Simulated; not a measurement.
## Response to strain in KF

The reference is KF in the rock salt structure (space group Fm-3m, No. 225; a = 5.307 Å). Axes: x, y, z lie along the cube axes.

Strains are applied to the cell and any free atomic positions relax; under biaxial strain the out-of-plane vector relaxes too.

Calculations: PBEsol, no spin-orbit coupling.

```json
[
 {"biaxial strain, plane normal [111], relaxed out of plane (%)": "-2.08", "out-of-plane strain (%)": "1.90"},
 {"biaxial strain, plane normal [111], relaxed out of plane (%)": "-1.67", "out-of-plane strain (%)": "1.52"},
 {"biaxial strain, plane normal [111], relaxed out of plane (%)": "-1.25", "out-of-plane strain (%)": "1.14"},
 {"biaxial strain, plane normal [111], relaxed out of plane (%)": "-0.83", "out-of-plane strain (%)": "0.75"},
 {"biaxial strain, plane normal [111], relaxed out of plane (%)": "-0.42", "out-of-plane strain (%)": "?"},
 {"biaxial strain, plane normal [111], relaxed out of plane (%)": "0", "out-of-plane strain (%)": "0.00"}
]
```

Question: Fit ε⊥ = −νε + γε² (strains in %) to the rows shown and predict the withheld row.

Answer: Least squares on the printed values gives ν = 0.90 (the biaxial Poisson response) and γ = 0.005 (largest residual 0.00 %); this predicts 0.38 %, and the run gives 0.37 %, in agreement.

No phonon test of stability was made.
